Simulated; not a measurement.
The starting structures come from a database of crystals and need not be the phases stable at ambient conditions.

By PBEsol, the system below comes out a metal.

A figure of merit of an interconnect metal is its ballistic conductance per area.

```yaml
crystal:
  lattice:
    - [3.84468, 0.00000, 0.00000]
    - [-1.92234, 3.32959, 0.00000]
    - [0.00000, 0.00000, 5.15595]
  atoms:
    - { symbol: Co, position: [0.00000, 0.00000, 0.00000] }
    - { symbol: Co, position: [0.00000, 0.00000, 0.50000] }
    - { symbol: Sb, position: [0.33333, 0.66667, 0.25000] }
    - { symbol: Sb, position: [0.66667, 0.33333, 0.75000] }
```

The cell is taken as given; by PBEsol it stands under a pressure of -2.5 GPa.

The current flows along the normal of the first two printed cell vectors, the (001) plane of the conventional cell. No spin-orbit coupling; the value is a mean over 0.1 eV about the Fermi level.

Question: Compute, with PBEsol, the ballistic conductance per area.

Answer: 0.72 × 10¹⁵ S/m² for both spins.
